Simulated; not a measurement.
Given:

```xyz
8
Lattice="5.8446 0.0000 0.0000 0.0000 5.8446 0.0000 2.9223 -2.9223 4.9799" Properties=species:S:1:pos:R:3 pbc="T T T"
Ag     2.9223     0.0000     2.4899
Ag     0.0000     0.0000     0.0000
Ga     5.8446     2.9223     2.4899
Ga     2.9223     2.9223     0.0000
S      4.5817     1.4611     3.7349
S      7.1074    -1.4611     3.7349
S      1.4611     1.6594     1.2450
S      4.3834     4.1851     1.2450
```

No spin polarisation.

Method: DFT with PBEsol, PAW potentials and a 420 eV plane-wave cutoff, scalar-relativistic without spin-orbit coupling. Γ-centred 8×8×8 mesh, Fermi–Dirac width 0.05 eV.

Problem. Predict the width of the top valence band and in-plane stress.

Solution. 
* **Width of the top valence band**: 0.97 eV
* **Mean in-plane stress (compression positive)**: -2.1 GPa

The levels and masses belong to the bands next to the band gap. The cells carry an imposed strain or load. Stability against distortions was not tested. The cell was made from GaAgS2 in the chalcopyrite structure (space group I-42d, No. 122) by this change: biaxial strain +3.42 %, plane normal [001], relaxed out of plane.
